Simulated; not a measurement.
# A computed series for BP: response to strain

Take BP in the zinc blende structure (space group F-43m, No. 216; a = 4.548 Å) as the base. Axes: x, y, z lie along the cube axes.

Strains are applied to the cell and any free atomic positions relax; under biaxial strain the out-of-plane vector relaxes too.

Calculations: PBE (PAW; 420 eV plane waves; scalar-relativistic without spin-orbit coupling).

Notes on the quantities. energy relative to the base: free energy F.

```json
[
 {"biaxial strain, plane normal [111], relaxed out of plane (%)": "-2.5", "energy relative to the base (meV/atom)": "21.4"},
 {"biaxial strain, plane normal [111], relaxed out of plane (%)": "-2.08", "energy relative to the base (meV/atom)": "?"},
 {"biaxial strain, plane normal [111], relaxed out of plane (%)": "-1.67", "energy relative to the base (meV/atom)": "9.4"},
 {"biaxial strain, plane normal [111], relaxed out of plane (%)": "-1.25", "energy relative to the base (meV/atom)": "5.2"},
 {"biaxial strain, plane normal [111], relaxed out of plane (%)": "-0.83", "energy relative to the base (meV/atom)": "2.3"},
 {"biaxial strain, plane normal [111], relaxed out of plane (%)": "-0.42", "energy relative to the base (meV/atom)": "0.6"},
 {"biaxial strain, plane normal [111], relaxed out of plane (%)": "0", "energy relative to the base (meV/atom)": "0.0"}
]
```

Fit ΔE = Aε² + Bε³ (ε in %) to the rows shown and predict the withheld row.

Least squares on the printed values gives A = 3.26 and B = -0.066 meV/atom (largest residual 0.0 meV/atom); this predicts 14.7 meV/atom, and the run gives 14.7 meV/atom, in agreement.

Whether these cells are dynamically stable was not tested.
